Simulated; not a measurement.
Band-edge transport in semiconductors and insulators: GaN (F-43m) under several functionals (unnamed code without spin-orbit coupling). The PBE cell:

```
GaN
1.0
    0.00000     2.27424     2.27424
    2.27424     0.00000     2.27424
    2.27424     2.27424     0.00000
Ga N
1 1
Direct
  0.00000   0.00000   0.00000
  0.75000   0.75000   0.75000
```

| Functional | cell relaxed with | volume (Å³/atom) | band gap | electron conductivity mass | hole conductivity mass | Seebeck coefficient, n-type 1e19 cm⁻³ |
|---|---|---|---|---|---|---|
| PBE | PBE | 11.76 | 1.54 eV | 0.154 mₑ | 0.97 mₑ | -92 μV/K |
| r2SCAN | PBEsol | 11.38 | 2.17 eV | 0.182 mₑ | 0.93 mₑ | -106 μV/K |

For the band gap, PBE gives 1.54 eV and r2SCAN 2.17 eV: PBE lies 29 % below. Not all of this is due to the functional: the r2SCAN run uses the smaller PBEsol cell, and compression widens the gap of GaN.

Masses are for dilute carriers at 300 K, harmonic means over directions unless an axis is named. Seebeck coefficients are for the stated density at 300 K, with one relaxation time for all states and whether or not that doping can be reached. Spin-orbit coupling is left out.

GaN (F-43m) is not the form stable at room temperature and pressure; it is a metastable, high-pressure, high- or low-temperature or hypothetical form.
